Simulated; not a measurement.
(Ru,W): RuW₇

A 16-atom cell of (Ru,W) started in the hexagonal close-packed structure, which relaxed to a slightly distorted body-centred cubic one (the volume and bonds below are those of the latter, with its first two neighbour shells counted together as bonds), site fractions Ru 0.125, W 0.875, short-range order -0.05 in the first shell of the starting structure's mixed sites (0 is random, a negative value favours unlike neighbours), space group C2/m at the end, an ordered arrangement that its symmetry holds.

Calculation: r2SCAN (plane waves to 500 eV, PAW). Spin–orbit coupling is left out; the runs are not spin-polarised; with elements this heavy it can move edges by tenths of an eV. Its k-point mesh 6×6×6, Fermi–Dirac width 0.05 eV.

```
Item                                                                                                                                                                                                   Result
---------------------------  --------------------------------------------------------------------------------------------------------------------------------------------------------------------------------
volume per atom                                                                                                                                                                                      15.67 Å³
W–W bonds                                                                                                                                                        2.910 Å on average, from 2.691 to 3.202 (85)
Ru–W bonds                                                                                                                                                       2.919 Å on average, from 2.671 to 3.206 (26)
Ru–Ru bonds                                                                                                                                                       2.901 Å on average, from 2.901 to 2.901 (1)
check of the structure type  not passed: over a tenth of the atoms count other neighbours than the ideal type within 1.2 times their shortest bond (scaled by covalent radii), so no mixing enthalpy is given
```

```xyz
16
Lattice="-0.0034 -4.4653 -4.4608 0.0034 4.4653 -4.4608 6.2918 0.0041 4.4608" Properties=species:S:1:pos:R:3 pbc="T T T"
W      1.5663    -1.1112    -3.3621
W      6.2985     1.1163     1.1316
W      6.2951    -3.3490     1.0988
W      4.7214    -1.1021     1.1202
W      3.1434     1.1072    -3.3506
W      3.1400    -3.3580    -3.3406
W      1.5698     3.3540    -3.3291
W      4.7214    -1.1021    -3.3506
Ru     3.1064    -1.1900    -1.1152
W      1.6246     1.1279    -1.1152
W      1.5433     1.1121    -5.5760
W      0.0330     3.3542    -5.5760
Ru     4.7584     1.1951    -1.1152
W      4.7415    -3.3584    -1.1152
W      3.1232     3.3635    -1.1152
W     -0.0518    -1.1270    -5.5760
```
